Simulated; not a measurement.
Levels about the gap of hydrogenated amorphous carbon (C60H16) (76 atoms in a cell of 657 Å³, 1.86 g/cm³; zone centre alone, so wide bands show as single levels with stretches between that a denser mesh fills), at the geometry that PBE-D3(BJ) relaxed, where it gives 0.0 GPa on a denser mesh. The participation number counts the atoms over which a state spreads; weights are charges in smoothed Voronoi cells. The levels come from a single point, so bond lengths are those of that geometry. Method of the levels: r2SCAN, scalar-relativistic without spin-orbit coupling. Sampling: the zone centre alone; Fermi-Dirac width 0.01 eV; collinear spin, started from moments on atoms (at the end a net moment of 0.0 μB, with unpaired spins of both signs, a broken-symmetry state; no other order was tried). The spacing of 0.46 eV between the highest filled and the lowest empty level is a value of this cell at the zone centre alone.

Preparation: random packing, a CHGNet melt and quench, and a DFT relaxation. The hot cell started wider than the set density and was brought back towards it in steps. It is the lowest in DFT energy of 2 quenches. It is a model cell: composition and starting density were chosen by hand, and all elements were melted together. The geometry includes D3(BJ) dispersion. A short ab initio anneal came between quench and relaxation. Its density started from a set value of 1.87 and ended at 1.86 g/cm³. The simulated quench (nominally 640 K/ps over its main leg) is rapid and tends to freeze in more defects than a deposited or slowly cooled glass has. One small periodic cell is one sample of the glass; other quenches scatter about these values. The volume was free in the relaxation, at fixed shape. Stress components on the final sampling reach 3.1 GPa. On a 2×2×2 Γ-centred mesh force components of up to 0.34 eV/Å stay, since the relaxation ran on one k-point at (1/4, 1/4, 1/4).

```json
[
 {"E - E(highest filled), eV": "-0.77", "filling": "filled", "spin": "up", "participation number": "31.5", "largest on": "C, 3 neighbours", "weight C": "0.95", "weight H": "0.05"},
 {"E - E(highest filled), eV": "-0.69", "filling": "filled", "spin": "dn", "participation number": "27.6", "largest on": "C, 3 neighbours", "weight C": "0.95", "weight H": "0.05"},
 {"E - E(highest filled), eV": "-0.60", "filling": "filled", "spin": "up", "participation number": "39.8", "largest on": "C, 3 neighbours", "weight C": "0.93", "weight H": "0.07"},
 {"E - E(highest filled), eV": "-0.58", "filling": "filled", "spin": "up", "participation number": "30.8", "largest on": "C, 3 neighbours", "weight C": "0.93", "weight H": "0.07"},
 {"E - E(highest filled), eV": "-0.28", "filling": "filled", "spin": "dn", "participation number": "22.9", "largest on": "C, 3 neighbours", "weight C": "0.92", "weight H": "0.08"},
 {"E - E(highest filled), eV": "-0.10", "filling": "filled", "spin": "up", "participation number": "27.7", "largest on": "C, 3 neighbours", "weight C": "0.92", "weight H": "0.08"},
 {"E - E(highest filled), eV": "0.00", "filling": "filled", "spin": "dn", "participation number": "30.7", "largest on": "C, 3 neighbours", "weight C": "0.95", "weight H": "0.05"},
 {"E - E(highest filled), eV": "0.46", "filling": "empty", "spin": "dn", "participation number": "25.6", "largest on": "C, 3 neighbours", "weight C": "0.92", "weight H": "0.08"},
 {"E - E(highest filled), eV": "0.70", "filling": "empty", "spin": "up", "participation number": "22.1", "largest on": "C, 3 neighbours", "weight C": "0.92", "weight H": "0.08"},
 {"E - E(highest filled), eV": "0.75", "filling": "empty", "spin": "dn", "participation number": "33.6", "largest on": "C, 3 neighbours", "weight C": "0.91", "weight H": "0.09"},
 {"E - E(highest filled), eV": "0.90", "filling": "empty", "spin": "up", "participation number": "21.5", "largest on": "C, 3 neighbours", "weight C": "0.94", "weight H": "0.06"},
 {"E - E(highest filled), eV": "0.96", "filling": "empty", "spin": "up", "participation number": "28.9", "largest on": "C, 3 neighbours", "weight C": "0.91", "weight H": "0.09"},
 {"E - E(highest filled), eV": "0.98", "filling": "empty", "spin": "dn", "participation number": "31.1", "largest on": "C, 3 neighbours", "weight C": "0.91", "weight H": "0.09"},
 {"E - E(highest filled), eV": "1.21", "filling": "empty", "spin": "up", "participation number": "22.9", "largest on": "C, 2 neighbours", "weight C": "0.94", "weight H": "0.06"}
]
```

Most localised among these is the empty level at +0.90 eV, which still spreads over 21.5 atoms by its participation number. Its largest weight is on a C atom with 3 neighbours (C 1.38 Å, C 1.46 Å, C 1.47 Å).
